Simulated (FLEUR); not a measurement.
A self-consistent single point of SiC (P6_3mc, 8 atoms in the cell) with FLEUR.

Method of the run: PBE, all-electron FLAPW (FLEUR), scalar-relativistic valence in FLEUR.

The change in words: lattice scaled by 0.98. Reference geometry:
```yaml
crystal:
  lattice:
    - [3.02814, 0.00000, 0.00000]
    - [-1.51407, 2.62245, 0.00000]
    - [0.00000, 0.00000, 9.91336]
  atoms:
    - { symbol: Si, position: [0.00000, 0.00000, 0.00000] }
    - { symbol: Si, position: [0.00000, 0.00000, 0.50000] }
    - { symbol: Si, position: [0.66667, 0.33333, 0.75018] }
    - { symbol: Si, position: [0.33333, 0.66667, 0.25018] }
    - { symbol: C, position: [0.00000, 0.00000, 0.81216] }
    - { symbol: C, position: [0.00000, 0.00000, 0.31216] }
    - { symbol: C, position: [0.66667, 0.33333, 0.56329] }
    - { symbol: C, position: [0.33333, 0.66667, 0.06329] }
```

Reference input (self-consistent single point, DFT, PBE, all-electron FLAPW (FLEUR), scalar-relativistic valence): Kmax = 4.6 1/bohr; GmaxXC = 18.4 1/bohr; xcFunctional = pbe; jspins = 1; l_soc = F; mode = gauss; fermiSmearingEnergy = 0.00734986 Htr; mesh (inpgen div1-3) = 12 12 4; inpgen gamma flag = true; Gmax = 18.4 1/bohr; numbands = 0; maxIterBroyd = 99. This run's input differs from it in these lines:

```diff
@@ -3,6 +3,6 @@
 &input film=f /
-1.0000000000 0.0000000840 0.0000000000
--0.5000000727 0.8660253618 0.0000000000
-0.0000000000 0.0000000000 3.2737438782
-5.7223571216
+1.0000000000 0.0000001656 0.0000000000
+-0.5000001434 0.8660253210 0.0000000000
+0.0000000000 0.0000000000 3.2737440696
+5.6079097436
 1.0 1.0 1.0
@@ -49,5 +49,5 @@
          <bravaisMatrix>
-            <row-1>    5.7223571216000000     0.0000004806779982     0.0000000000000000</row-1>
-            <row-2>   -2.8611789768153630     4.9557063965824470     0.0000000000000000</row-2>
-            <row-3>    0.0000000000000000     0.0000000000000000    18.7335315957121722</row-3>
+            <row-1>    5.6079097435999996     0.0000009286698535     0.0000000000000000</row-1>
+            <row-2>   -2.8039556759742568     4.8565918358402174     0.0000000000000000</row-2>
+            <row-3>    0.0000000000000000     0.0000000000000000    18.3588612659625561</row-3>
          </bravaisMatrix>
```

Output (repeated stretches shortened):

```
 Iteration:     1   Distance:      27.61440557 me/bohr^3
 Iteration:     2   Distance:      24.76681175 me/bohr^3
 Iteration:     3   Distance:       8.74227028 me/bohr^3
 Iteration:     4   Distance:       5.25855540 me/bohr^3
 Iteration:     5   Distance:       1.18219081 me/bohr^3
   [... 8 lines left out ...]
 Iteration:    14   Distance:       0.00008901 me/bohr^3
 Iteration:    15   Distance:       0.00019158 me/bohr^3
 Iteration:    16   Distance:       0.00003043 me/bohr^3
 Iteration:    17   Distance:       0.00000899 me/bohr^3
 Reset of history
 Run finished successfully
 Stop message:
   Structural relaxation: new displacements generated

[file out, last iteration]
             iter=     18
[...]
          total density-effective poten   -2.0106792443E+03
          total charge density-energy d   -1.0583982547E+02
 Updated energy parameters for spin:           1
[...]
 fermi energy and band-weighting factors:
    0.696601

[...]
FERMIE:
          first approx. to ef    (T=0)  :   0.393037 htr   (energy of the highest occ. eigenvalue)
          number of occ. states  (T=0)  :        912
          first approx. to seigv (T=0)  :   5.190689 htr
          sum of weights of occ. states :  16.000000
          sum of semicore charge        :   0.000000 e
          fermi energy=   0.41024 har   work function= -11.16311 ev
          number of valence electrons=  31.99999
   [... lines left out ...]
          total moment                 =     0.00000
 Direct bandgap for spin            1 :   0.12376781967058381       Htr
 ---->    free energy=                     -1312.5778961182 htr
   [... lines left out ...]
 TOTAL FORCE FOR ATOM TYPE=  2  X= -2.804   Y=  1.619   Z= -4.586
                       FX_TOT= 0.000000 FY_TOT= 0.000000 FZ_TOT= 0.000560
 TOTAL FORCE FOR ATOM TYPE=  3  X=  0.000   Y=  0.000   Z= -3.449
                       FX_TOT= 0.000000 FY_TOT= 0.000000 FZ_TOT= 0.004718
 TOTAL FORCE FOR ATOM TYPE=  4  X= -2.804   Y=  1.619   Z= -8.017
                       FX_TOT= 0.000000 FY_TOT= 0.000000 FZ_TOT=-0.007758
```

The run converged in 17 iterations. FLEUR gives forces in its relaxation mode, with a further iteration, so its stop message speaks of a relaxation. Against the reference run the free energy goes up by 89.8 meV/atom, the largest force goes from 0.366 to 0.399 eV/Å and the gap on the mesh moves little (2.212 to 2.215 eV).

The starting cell was generated: these elements placed on a structure prototype, without a prior relaxation; it need not be a known phase or ordering of this composition. Its lattice was rescaled by a random factor within 2.5 % of one. For this run, on top of that: lattice scaled by 0.98. Values depend on the basis (sphere radii, cutoffs, local orbitals), which need not be converged.

Cost on one core of a shared machine: roughly 8 min.
